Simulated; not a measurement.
## The (210) surface of NiAl in its 1x1 cell (cut with top plane Al, bottom plane Al), outermost plane spacing 0.65 Å in the ideal cut (one of several cuts of this face), with 1 Al a cell over the bulk's ratio

Level of theory: PBE (plane waves to 420 eV, PAW).

Set-up: 17 atoms, Al9Ni8, 10.3 Å thick at the start (thin: gaps and levels are the slab's own); mesh 13x6x1; 0.1 eV smearing; dipole correction on; all atoms relaxed; held to the start's symmetry, so lower structures may exist; no spin (magnetic order not tried), no spin-orbit, no U.

| Item | Result |
|---|---|
| work function of the top face | 4.31 eV |
| energy released by relaxation | 0.23 eV |
| cost | about 7 core-minutes (a rough figure) |
